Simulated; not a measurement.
Input and output of a self-consistent single point for a sheet of PtS2 (3 atoms in the cell) (unnamed code).

Level of theory: PBE, PAW files (plane waves; the unnamed code).

The change in words: lattice scaled in the plane by 0.98. Reference geometry:
```
CELL_PARAMETERS angstrom
      3.35403     0.00000     0.00000
     -1.67701     2.90467     0.00000
      0.00000     0.00000    16.79262
ATOMIC_POSITIONS crystal
  Pt 0.00000 0.00000 0.50000
  S  0.33333 0.66667 0.58315
  S  0.66667 0.33333 0.41685
```

Reference input (self-consistent single point, DFT, PBE, plane waves, PAW files): basis.ecutwfc = 420 eV; kpoints.mp_grid.grid = 11 11 1; hamiltonian.xc = pbe; hamiltonian.pseudopotentials = {kind: paw} (the program's default PAW files); scf.occupations.method = fermi_dirac; scf.occupations.width = 0.1 eV. This run's input differs from it in these lines:

Unnamed-code input:
```diff
@@ -2,4 +2,4 @@
   lattice:
-    - [3.35402500, 0.00000000, 0.00000000]
-    - [-1.67701300, 2.90467100, 0.00000000]
+    - [3.28694400, 0.00000000, 0.00000000]
+    - [-1.64347300, 2.84657800, 0.00000000]
     - [0.00000000, 0.00000000, 16.79262400]
@@ -7,4 +7,4 @@
     - { symbol: Pt, position_ang: [0.00000000, 0.00000000, 8.39631200] }
-    - { symbol: S, position_ang: [-0.00000201, 1.93644830, 9.79261869] }
-    - { symbol: S, position_ang: [1.67701401, 0.96822270, 7.00000531] }
+    - { symbol: S, position_ang: [-0.00000231, 1.89771962, 9.79261869] }
+    - { symbol: S, position_ang: [1.64347331, 0.94885838, 7.00000531] }
 basis:
```

Output, abridged:

```
SCF iter   1: F=—  HF=-14330.667370 eV  |F-HF|=—  |Δ(HF+E_count)|=         —  Δρ=5.91e-2  dr2=6.48e0  ethr=3.10e-3  ⟨swp⟩=9.6  Hψ=2162  notcnv=0
all-band conjugate gradients solve this SCF's bands
preconditioner: auto → none
SCF iter   2: F=—  HF=-14331.731413 eV  |F-HF|=—  |Δ(HF+E_count)|=    1.06e0  Δρ=5.66e-2  dr2=1.17e1  ethr=3.10e-3  ⟨swp⟩=4.7  Hψ=1059  notcnv=0
   [... lines left out ...]
SCF iter   6: F=—  HF=-14329.413698 eV  |F-HF|=—  |Δ(HF+E_count)|=   1.07e-4  Δρ=1.07e-4  dr2=7.99e-6  ethr=2.24e-6  ⟨swp⟩=2.4  Hψ=476  notcnv=0
SCF iter   7: F=—  HF=-14329.413670 eV  |F-HF|=—  |Δ(HF+E_count)|=   2.87e-5  Δρ=2.15e-5  dr2=1.67e-6  ethr=2.66e-8  ⟨swp⟩=2.8  Hψ=613  notcnv=0
SCF iter   8: F=—  HF=-14329.413669 eV  |F-HF|=—  |Δ(HF+E_count)|=   1.31e-7  Δρ=4.82e-6  dr2=1.14e-7  ethr=5.56e-9  ⟨swp⟩=2.3  Hψ=425  notcnv=0
SCF iter   9: F=-14329.413669 eV  HF=-14329.413669 eV  |F-HF|=9.97e-10  |Δ(HF+E_count)|=   1.10e-8  Δρ=9.60e-7  dr2=1.73e-9  ethr=3.33e-10  ⟨swp⟩=9.8  Hψ=1667  notcnv=0
SCF 1 converged in 9 iterations: F = -14329.413669 eV  dr2 = 1.73e-9
Free energy (F): -14329.413669 eV
Internal energy: -14329.413028 eV  (E = F + TS)
E sigma→0 (E₀):  -14329.413349 eV
Entropy (-TS):   -0.000641 eV (-0.214 meV/atom)
Fermi energy:    0.533994 eV
--- Forces (eV/Å), atoms counted from 1 ---
  atom   1  Pt     0.00000000     0.00000000     0.00000000
  atom   2  S     -0.00000000     0.00000000     0.12366605
  atom   3  S      0.00000000     0.00000000    -0.12366605
--- Stress (GPa, compression-positive) ---
        6.549315      -0.000000      -0.000000
       -0.000000       6.549315       0.000000
       -0.000000       0.000000       0.352133
  P = ⅓ Tr σ = 4.4836 GPa (44.836 kbar)
  The stress holds the Pulay correction. Without it, at fixed plane waves, as pw.x and ABINIT print it: P = 4.4667 GPa
```

The run converged in 9 iterations. Against the reference run the free energy goes up by 68.2 meV/atom, the largest force goes from 0.478 to 0.124 eV/Å and the gap on the mesh goes from 1.437 to 1.352 eV.

The starting cell was generated: these elements placed on a structure prototype, without a prior relaxation; it need not be a known phase or ordering of this composition. Its lattice was rescaled in the plane by a random factor within 2.5 % of one. For this run, on top of that: lattice scaled in the plane by 0.98. Spin-orbit coupling is off.
